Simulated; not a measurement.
System: interstitial Li in CaCl2 (Pnnm) (charge state +1). The step: a direct jump of one Li atom; the atom moves 2.28 Å along (0.00, 0.00, 0.54) of the unit cell; the moving atom starts with neighbours 4 Cl at 2.39 Å and ends with 4 Cl at 2.39 Å. DFT values are from the program (plane-wave PAW, 420 eV unless said) in a cell of 72 host sites, spin-restricted, static, with no finite-size correction. The charge state is imposed; whether it is stable for some Fermi level was not computed. Sites that were not tried may lie lower. For the PBE band: the saddle point's order was not checked, and it lies on a symmetry element of the cell, where a band can be held.

```csv
Level,Forward barrier (eV),Cost of the band or of the saddle's single point
"PBE, the Γ point alone, band relaxed",0.08,around 50 core-minutes (rough)
"PBE, a 2×2×2 k-point mesh shifted by half a step, same geometries",0.08,roughly 6 core-minutes
"r2SCAN at 500 eV, the Γ point alone, same geometries",0.08,roughly 90 core-seconds
```

The program is a code for electronic structure.
